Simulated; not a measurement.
Consider the energy of one form of Zn over another. The value is E(A) − E(B), in meV per atom.

A: Zn (diamond, Fd-3m), 2 atoms in the cell; this is a structure built by hand that this text hasn't matched to a measured one, k-point mesh 18×18×18 on the run's own vectors.
```
Zn
1.0
    0.00000     2.91189     2.91189
    2.91189     0.00000     2.91189
    2.91189     2.91189     0.00000
Zn
2
Direct
  0.00000   0.00000   0.00000
  0.25000   0.25000   0.25000
```

B: Zn (hcp, P6₃/mmc), 2 atoms in the cell, k-point mesh 30×30×12 on the run's own vectors.
```xyz
2
Lattice="2.6469 0.0000 0.0000 -1.3235 2.2923 0.0000 0.0000 0.0000 5.0227" Properties=species:S:1:pos:R:3 pbc="T T T"
Zn     0.0000     1.5282     3.7670
Zn     1.3235     0.7641     1.2557
```

Computed with an electronic-structure code (plane waves, PAW), the program's default PAW set, cutoff 420 eV. The structures are at rest with PBE. Neutral cells; Fermi-Dirac smearing of at most 0.10 eV in the solids, energies taken to zero width. A dispersion term (D3(BJ), or D4 for r2SCAN) was computed beside these levels and is taken off wherever the name lacks it. Nuclei at rest; no vibrational terms. No phonons were computed, so the higher form may be unstable once its symmetry is let go.

### Question
What is the computed value (PBE)?

### Answer
470 meV/atom for A less B, so Zn (hcp, P6₃/mmc) (B) lies lower.

The program is a quantum-chemistry and plane-wave code.
